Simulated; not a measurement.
Start of a relaxation of (Ga,Si)(P,Si) alloy cell Ga3P3Si2 (zinc blende start), prepared with a machine-learned potential:

```xyz
16
Lattice="0.0000 5.4972 5.4972 5.4996 0.0006 5.4965 5.4996 5.4965 0.0006" Properties=species:S:1:pos:R:3 pbc="T T T"
Si     0.0131     0.0000     0.0000
Ga     2.7531     2.7342    -0.0061
Ga     2.7531    -0.0061     2.7342
Si     5.4767     2.7486     2.7486
Ga    -0.0151     2.7486     2.7486
Ga     2.7531     5.5032     2.7630
Ga     2.7531     2.7630     5.5032
Ga     5.5223     5.4972     5.4972
P      1.3256     1.3259     1.3259
P      4.2202     4.1185     1.3786
P      4.2202     1.3786     4.1185
Si     6.8240     4.0857     4.0856
P      1.3256     4.1713     4.1713
P      4.1236     6.8741     4.1202
P      4.1236     4.1202     6.8741
Si     6.8240     6.9087     6.9087
```

Computed with PBE (plane waves to 420 eV, PAW). Scalar-relativistic, without spin–orbit coupling. Its k-point mesh 4×4×4, Fermi–Dirac width 0.01 eV.

Held fixed: nothing of the cell; free forces relaxed under 0.03 eV/Å.

Question: What does it relax into, and how much energy is released?

Answer: The energy falls by 0.316 eV, and the end has space group Imm2, which the start had and the run cannot lower.

```xyz
16
Lattice="0.0000 5.5016 5.5016 5.5094 -0.0048 5.5063 5.5094 5.5063 -0.0048" Properties=species:S:1:pos:R:3 pbc="T T T"
Si     0.0399     0.0000     0.0000
Ga     2.7417     2.7440    -0.0885
Ga     2.7417    -0.0885     2.7440
Si     5.5668     2.7508     2.7508
Ga    -0.0598     2.7508     2.7508
Ga     2.7417     5.5900     2.7576
Ga     2.7417     2.7576     5.5900
Ga     5.5113     5.5016     5.5016
P      1.3722     1.3471     1.3471
P      4.1757     4.1155     1.3860
P      4.1757     1.3860     4.1155
Si     6.8316     4.1266     4.1266
P      1.3722     4.1545     4.1545
P      4.1550     6.8562     4.1469
P      4.1550     4.1469     6.8562
Si     6.8316     6.8765     6.8765
```
